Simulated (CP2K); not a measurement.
Input and output of a self-consistent single point for BeO (P6_3mc, 4 atoms in the cell) (CP2K).

Method: PBE, GPW, DZVP-MOLOPT-SR-GTH basis, GTH-PBE potentials (GTH_POTENTIALS) (CP2K).

The change in words: lattice scaled by 0.98. Reference geometry:
```
CELL_PARAMETERS angstrom
      2.66734     0.00000     0.00000
     -1.33367     2.30998     0.00000
      0.00000     0.00000     4.33226
ATOMIC_POSITIONS crystal
  Be 0.33333 0.66667 0.00016
  Be 0.66667 0.33333 0.50016
  O  0.33333 0.66667 0.37734
  O  0.66667 0.33333 0.87734
```

Reference input (self-consistent single point, DFT PBE, GPW, DZVP-MOLOPT-SR-GTH basis, GTH-PBE potentials (GTH_POTENTIALS)): CUTOFF = 600 Ry; REL_CUTOFF = 50 Ry; KPOINTS/SCHEME = MONKHORST-PACK 7 7 4; GAMMA_CENTERED = T; XC_FUNCTIONAL = PBE; Be/BASIS_SET = DZVP-MOLOPT-SR-GTH-q4; Be/POTENTIAL = GTH-PBE-q4; O/BASIS_SET = DZVP-MOLOPT-SR-GTH-q6; O/POTENTIAL = GTH-PBE-q6; METHOD = GPW; EPS_DEFAULT = 1e-10; NGRIDS = 5. This run's input differs from it in these lines:

```diff
@@ -59,5 +59,5 @@
     &CELL
-      A 2.66733700 0.00000000 0.00000000
-      B -1.33366900 2.30998200 0.00000000
-      C 0.00000000 0.00000000 4.33226000
+      A 2.61399000 0.00000000 0.00000000
+      B -1.30699600 2.26378200 0.00000000
+      C 0.00000000 0.00000000 4.24561500
       PERIODIC XYZ
```

Log, with long lists cut:

```
 SCF WAVEFUNCTION OPTIMIZATION

  Step     Update method      Time    Convergence         Total energy    Change
     1 NoMix/Diag. 0.40E+00      -     1.63362491       -62.4208730848 -6.24E+01
     2 Broy./Diag. 0.40E+00      -     0.21615956       -59.0979624385  3.32E+00
     3 Broy./Diag. 0.40E+00      -     0.01968265       -61.5330527616 -2.44E+00
     4 Broy./Diag. 0.40E+00      -     0.00707699       -61.6313762033 -9.83E-02
     5 Broy./Diag. 0.40E+00      -     0.00103175       -61.6352698378 -3.89E-03
     6 Broy./Diag. 0.40E+00      -     0.00041273       -61.6467721863 -1.15E-02
     7 Broy./Diag. 0.40E+00      -     0.00004385       -61.6469562468 -1.84E-04
     8 Broy./Diag. 0.40E+00      -     0.00000921       -61.6465444229  4.12E-04
     9 Broy./Diag. 0.40E+00      -     0.00000084       -61.6465696107 -2.52E-05
    10 Broy./Diag. 0.40E+00      -     0.00000045       -61.6465782912 -8.68E-06
    11 Broy./Diag. 0.40E+00      -     0.00000002       -61.6465764214  1.87E-06
  *** SCF run converged in    11 steps ***

  Overlap energy of the core charge distribution:               0.00000000000724
  Self energy of the core charge distribution:               -110.82790134804112
  Core Hamiltonian energy:                                     25.54040927825977
  Hartree energy:                                              36.67441772906433
  Exchange-correlation energy:                                -13.03350208065528

  Total energy:                                               -61.64657642136507

                     Mulliken Population Analysis

 #  Atom  Element  Kind  Atomic population                           Net charge
       1     Be       1          3.238142                              0.761858
       2     Be       1          3.238142                              0.761858
   [... lines left out ...]

 STRESS| Analytical stress tensor [bar]
 STRESS|                        x                   y                   z
 STRESS|      x        3.07331688928E+05  -2.74201025947E+02  -2.88951099565E-07
 STRESS|      y       -2.74201025947E+02   3.07017607140E+05   1.45827552030E-07
 STRESS|      z       -2.88951099565E-07   1.45827552030E-07   3.17709845776E+05
 STRESS| 1/3 Trace                                             3.10686380615E+05
```

The run converged in 11 iterations. Against the reference run the free energy goes up by 53.8 meV/atom, the pressure goes from 13.65 to 31.07 GPa, and the gap on the mesh goes from 7.964 to 8.653 eV. The largest force is printed as 0.046 and 0.045 eV/Å, but in both runs the forces on the four atoms don't sum to zero as they should, and their sum is larger than any one of them. So these forces are mostly numerical error and say little about how the true forces change.

The starting cell comes from a database of computed structures (which also holds hypothetical and non-ambient phases and stackings), without a prior relaxation at this level. Its lattice was rescaled by a random factor within 2.5 % of one. For this run, on top of that: lattice scaled by 0.98. Values carry the incompleteness of an atom-centred basis. With a pressure of about 31 GPa the cell is away from its equilibrium volume at this level.
